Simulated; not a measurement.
## A computed series for Ge: response to strain

The reference is Ge in the diamond structure (space group Fd-3m, No. 227; a = 5.674 Å).

Strains are applied to the cell and any free atomic positions relax.

Level of theory: r2SCAN/PAW, no SOC.

Candidates:
(a) isotropic strain +0.50 %
(b) isotropic strain +1.00 %
(c) isotropic strain +3.00 %
(d) isotropic strain +1.50 %
(e) isotropic strain +2.50 %

Notes on the quantities. energy relative to the base: free energy F.

**Question.** Order them by energy relative to the base, highest first.

**Answer.** (c) isotropic strain +3.00 % (+36 meV/atom), (e) isotropic strain +2.50 % (+26 meV/atom), (d) isotropic strain +1.50 % (+9.5 meV/atom), (b) isotropic strain +1.00 % (+4.3 meV/atom), (a) isotropic strain +0.50 % (+1.1 meV/atom)

The mesh was chosen for an insulator and is coarse for the gapless case. No phonon test of stability was made.
